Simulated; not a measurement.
The parent structure is Pd in the fcc (Cu type) structure (space group Fm-3m, No. 225; a = 3.9453 Å; relaxed with 0.1 eV smearing). Axes: x, y, z lie along the cube axes.

Computed with PBE (plane waves to 420 eV, PAW, no spin-orbit coupling), earlier PAW set.

Before the change:

The shortest interatomic distance is 2.790 Å.

Modification: uniaxial stress, 8 GPa compression along x; all other stress components relax to zero.

### Question
What does the calculation give for the strain response after the change?

### Answer
The strain response (xx, yy, zz) is (−31.38, +20.72, +20.72) %.

### Question
Estimate the effect on the energy relative to the base.

### Answer
The energy grows by 68 meV/atom.

### Question
How does this affect the shortest interatomic distance?

### Answer
The shortest interatomic distance falls by 0.083 Å, from 2.790 Å to 2.707 Å.

Beyond what the load breaks, stability against distortions was not tested. The final runs are not spin-polarised. Under uniaxial stress, 8 GPa compression along x the cell changed shape so far that it is another structure.

The program is a code for electronic structure.
